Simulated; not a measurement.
ZnSe in the zinc blende type, held in plane at the (001) lattices named and relaxed along the normal at PBE; compressive side. Left out are strains over 5 %, unequal in-plane strains and gaps under 0.1 eV.

Values marked by level come from PBE (plane waves to 420 eV, PAW); HSE06 (plane waves to 420 eV, PAW). Geometries and values that name no level are of the first. No spin–orbit coupling; with elements this heavy it can move edges by tenths of an eV. HSE06 ran on meshes of its own (5×5×4); its edges and gaps are taken over the mesh and over extra points off it, mostly where PBE has its edges.

```json
[
 {"in-plane lattice of": "BeTe -3 %", "in-plane strain (%)": "-4.160", "HSE06 gap (eV)": "2.27"},
 {"in-plane lattice of": "GaP", "in-plane strain (%)": "-3.940", "HSE06 gap (eV)": "2.27"},
 {"in-plane lattice of": "ZnS +2 %", "in-plane strain (%)": "-3.140", "HSE06 gap (eV)": "2.27"},
 {"in-plane lattice of": "ZnSe -3 %", "in-plane strain (%)": "-2.990", "HSE06 gap (eV)": "2.28"},
 {"in-plane lattice of": "Ge -3 %", "in-plane strain (%)": "-2.430", "HSE06 gap (eV)": "2.28"},
 {"in-plane lattice of": "BeTe -1 %", "in-plane strain (%)": "-2.190", "HSE06 gap (eV)": "2.27"},
 {"in-plane lattice of": "ZnSe -2 %", "in-plane strain (%)": "-1.990", "HSE06 gap (eV)": "2.27"},
 {"in-plane lattice of": "Ge -2 %", "in-plane strain (%)": "-1.420", "HSE06 gap (eV)": "2.27"},
 {"in-plane lattice of": "BeTe", "in-plane strain (%)": "-1.200", "HSE06 gap (eV)": "2.27"},
 {"in-plane lattice of": "MgS", "in-plane strain (%)": "-0.6000", "HSE06 gap (eV)": "2.27"},
 {"in-plane lattice of": "Ge -1 %", "in-plane strain (%)": "-0.4200", "HSE06 gap (eV)": "2.26"},
 {"in-plane lattice of": "BeTe +1 %", "in-plane strain (%)": "-0.2100", "HSE06 gap (eV)": "2.26"}
]
```

Does y = a + b x describe these rows, with x the second column and y the third?

The values span 0.02 only, too little against rounding and scatter for a fit to tell much.
